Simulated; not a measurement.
**Pulling apart bcc V on a (111) plane**

A periodic column of 14 atoms of bcc V on a (111) plane, 12.1 Å high with a cross-section of 15.56 Å², is opened rigidly by δ between two planes (V and V) that lie 0.87 Å apart in the crystal; no atom relaxes. E is the energy per area over the closed crystal. It reaches 5.84 J/m² at δ = 3.5 Å and 6.060 J/m² at 7 Å, which is taken as W, the work of separation into unrelaxed faces. Rose's binding relation, made for metals, has E = W·[1 - (1 + t)·exp(-t)] with t = δ/λ, so each row gives a t, and t should be a line through zero in δ. At large t a small error in W moves t much: 1 % in W is about 0.05 at t = 3. Calculation: PBE (plane waves to 420 eV, PAW). All rows share a 11×11×4 k mesh and Fermi-Dirac smearing of 0.1 eV (energies taken to zero smearing), without spin polarisation or spin-orbit coupling.

```
δ (Å)     t  E (J/m²)
-----  ----  --------
0.30   0.37     0.326
0.45   0.57     0.680
0.60   0.78     1.114
0.80   1.07     1.754
1.00   1.36     2.399
1.70      ?         ?
```

The 5 complete rows are fitted with a straight line, t against δ. With u = δ - 0.63, the rows have u = -0.33000, -0.18000, -0.03000, 0.17000, 0.37000. Means: u 0, t 0.830. About the means, the sum of products is 0.43700 and the sum of squares of u is 0.30800; the slope is their ratio. Least squares gives t = 0.830 + 1.419·u. Residuals (row less fit): 0.008, -0.005, -0.007, -0.001, 0.005; standard error 0.008 (degrees of freedom: 3). The slope gives λ = 0.70 Å, and the line's value at δ = 0 is -0.06, where the relation has zero. The relation's largest opening stress is W/(e·λ) = 6.060/(2.718 × 0.70) × 10 = 32 GPa; the steepest step between computed openings has 32 GPa.

### Question
Predict the withheld t at δ = 1.70 from the fit, and compare with the calculation.

### Answer
u = 1.07000, so t = 0.830 + 1.419 × 1.07000 = 2.348. The calculation gives 2.42, 0.072 above the prediction (3.5 % of the range of t in the table). The row lies outside the fitted rows, so this is an extrapolation.

 Openings of 0.15, 1.3, 2.2 and 2.8 Å were run too and aren't shown. Only series are tabulated where E rises all the way to W of 0.6 J/m² or more and the shown t lie near a line through zero, so the table doesn't show how often the relation holds.

In energy, the predicted t means E = 6.060 × [1 - (1 + 2.35)·exp(-2.35)] = 4.12 J/m², against 4.21 J/m² from the run.

Each row is one calculation, so residuals can be the form's limits or numerical noise.
